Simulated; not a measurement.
Start from TiC in the rock salt structure (space group Fm-3m, No. 225; a = 4.2934 Å; relaxed with 0.1 eV smearing). Axes: x, y, z lie along the cube axes.

Computed with PBEsol, PAW, 420 eV (scalar-relativistic without spin-orbit coupling).

One change was made to it. Results:

| quantity | base | after |
|---|---|---|
| energy relative to the base (free energy F) | 0 meV/atom | +12 meV/atom |
| band gap | zero | zero |
| pressure | 0.0 GPa | 10.8 GPa |

Q: Name the change that was made.
A) isotropic strain −1.24 %
B) uniaxial strain ε_xx = −0.92 %
C) uniaxial strain ε_xx = −0.83 %
D) isotropic strain +5.04 %

A: A, isotropic strain −1.24 %. For comparison, the energy relative to the base in the other runs: uniaxial strain ε_xx = −0.83 % gives +1.2 meV/atom; isotropic strain +5.04 % gives +163 meV/atom; uniaxial strain ε_xx = −0.92 % gives +1.5 meV/atom.

Relaxations keep the symmetry of their start, so a distortion to a lower symmetry or another phase is not found. Run without spin polarisation: TiC.
